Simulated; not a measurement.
ScCd (Pm-3m), PBEsol, DFPT electron-phonon coupling, linearised Boltzmann equation: phonon-limited resistivity 22.6 μΩ·cm at 300 K, 30.6 μΩ·cm at 400 K, current-weighted mean free path 5.4 nm.

Question: Estimate the electronic thermal conductivity at 300 K by the Wiedemann-Franz law (L₀ = 2.44×10⁻⁸ W·Ω/K²).

Answer: L₀T/ρ = 2.44×10⁻⁸ × 300/(22.6×10⁻⁸) = 32.4 W/(m·K). Inelastic scattering puts the true Lorenz number somewhat under L₀ near and below the Debye temperature.

Question: What is the classical skin depth at 1 GHz (nonmagnetic, μ₀ = 1.257×10⁻⁶ H/m)?

Answer: δ = √(ρ/(π f μ₀)) = 7570 nm.

Question: What temperature coefficient of resistance follows, and how does it compare with 1/T?

Answer: (ρ₄₀₀ − ρ₃₀₀)/(100 K × ρ₃₀₀) = 3.54×10⁻³ K⁻¹, against 1/T = 3.33×10⁻³ K⁻¹ for a resistivity proportional to T. It lies higher because phonons are still being populated at 300 K; impurities would add a constant and lower it.

A metal at this level (no band gap). Only scattering by harmonic phonons is included (no impurities, grain boundaries, electron-electron scattering or thermal expansion). Spin-orbit coupling is left out. Halving the electron mesh (24x24x24) moves the resistivity by up to 9 % at 300 K, the mean free path by up to 3 %. Smearing 0.20 eV; phonons on a 4x4x4 q mesh, which this run doesn't test.

Computed structure with no diffraction record at hand here (it may be known, metastable or hypothetical): ScCd (Pm-3m).
